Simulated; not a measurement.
Consider the following.

End structure of the (100) surface of silicon, p(2x2) alternately buckled dimers (bottom of the slab: dihydride, held):

```xyz
40
Lattice="7.7357 0.0000 0.0000 0.0000 7.7357 0.0000 0.0000 0.0000 27.0000" Properties=species:S:1:pos:R:3 pbc="T T T"
Si     1.9339     0.0000     9.0975
Si     5.8018     0.0000     9.0975
Si     1.9339     3.8679     9.0975
Si     5.8018     3.8679     9.0975
Si     1.9339     1.9339    10.4650
Si     5.8018     1.9339    10.4650
Si     1.9339     5.8018    10.4650
Si     5.8018     5.8018    10.4650
Si    -0.0195     1.9338    11.8286
Si     3.8874     1.9341    11.8286
Si    -0.0195     5.8019    11.8286
Si     3.8874     5.8017    11.8286
Si    -0.0708     0.0000    13.1924
Si     3.8890     0.0000    13.1944
Si    -0.0211     3.8679    13.1944
Si     3.9387     3.8679    13.1924
Si     1.9024     0.0000    14.4520
Si     5.7712     0.0000    14.6640
Si     1.9655     3.8679    14.4520
Si     5.8324     3.8679    14.6640
Si     1.9339     1.9339    15.7895
Si     5.8018     1.9339    16.0761
Si     1.9339     5.8018    15.7895
Si     5.8018     5.8018    16.0761
Si     0.1083     1.8186    17.3314
Si     3.7596     2.0493    17.3314
Si     0.1083     5.9171    17.3314
Si     3.7596     5.6865    17.3314
Si     0.6340     0.0000    18.8109
Si     2.8614     0.0000    18.0430
Si     1.0065     3.8679    18.0430
Si     3.2339     3.8679    18.8109
H      3.0709     0.0000     8.1500
H      0.7970     0.0000     8.1500
H      6.9388     0.0000     8.1500
H      4.6648     0.0000     8.1500
H      3.0709     3.8679     8.1500
H      0.7970     3.8679     8.1500
H      6.9388     3.8679     8.1500
H      4.6648     3.8679     8.1500
```

Slab: 40 atoms, 10.7 Å thick at the start with caps and adatoms (thin: gaps and levels are the slab's own); k 4x4x1, smearing 0.025 eV, dipole-corrected; 16 atoms held, the rest relaxed; symmetry of the start imposed; no spin, no spin-orbit, no U. In PBE it is, or lies within 0.01 eV a 1x1 cell of, the lowest of the 5 structures of its composition computed so far; subsurface sites and larger cells were not tried.

Q: Estimate the highest filled level below the top vacuum level that PBE returns for this input.

A: 5.18 eV

Q: What gap of the slab on its k-mesh does PBE give?

A: 0.26 eV
